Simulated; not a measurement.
# Se: response to strain

Start from Se (space group P3_121, No. 152; made of chains).

```
CELL_PARAMETERS angstrom
      4.50569     0.00000     0.00000
     -2.25284     3.90204     0.00000
      0.00000     0.00000     4.99129
ATOMIC_POSITIONS crystal
  Se 0.21709 0.00000 0.83333
  Se 0.00000 0.21709 0.16667
  Se 0.78291 0.78291 0.50000
```

Cartesian axes are those of the cell as printed.

Strains are applied to the cell and any free atomic positions relax; under biaxial strain the out-of-plane vector relaxes too.

Method: r2SCAN, PAW, 500 eV (no SOC).

Notes on the quantities. pressure: mean of the normal stresses, compression positive.

```tsv
change	pressure	smallest direct gap	width of the top valence band	band gap	electron mass
base	0.00 GPa	1.54 eV	1.40 eV	1.33 eV	0.18 mₑ along c, 0.43 mₑ across (at H)
biaxial strain −0.57 %, plane normal [001], relaxed out of plane	0.05 GPa	1.49 eV	1.44 eV	1.29 eV	0.17 mₑ out of plane, 0.41 mₑ in plane (at H)
biaxial strain +0.95 %, plane normal [001], relaxed out of plane	-0.08 GPa	1.61 eV	1.32 eV	1.39 eV	0.19 mₑ out of plane, 0.47 mₑ in plane (at H)
isotropic strain −1.42 %	0.89 GPa	1.63 eV	1.57 eV	1.39 eV	0.18 mₑ along c, 0.39 mₑ across (at H)
isotropic strain +0.51 %	-0.28 GPa	1.50 eV	1.34 eV	1.30 eV	0.17 mₑ along c, 0.45 mₑ across (at H)
isotropic strain +0.71 %	-0.38 GPa	1.49 eV	1.32 eV	1.29 eV	0.17 mₑ along c, 0.45 mₑ across (at H)
isotropic strain +5.55 %	-2.19 GPa	1.12 eV	0.97 eV	0.96 eV	0.16 mₑ along c, 0.59 mₑ across (at H)
tensor shear ε_yz = −3.70 %	0.14 GPa	1.50 eV	–	1.21 eV	0.37 mₑ along x, 0.50 mₑ along y, 0.18 mₑ along z (off the base's special points)
```

Effective masses come from finite differences of ±0.01 Å⁻¹. Whether these cells are dynamically stable was not tested. No dispersion term is included, though the crystal is made of layers, chains or molecules, so its spacings can come out too wide. Labels are those of the standard path for the cell's own space group.
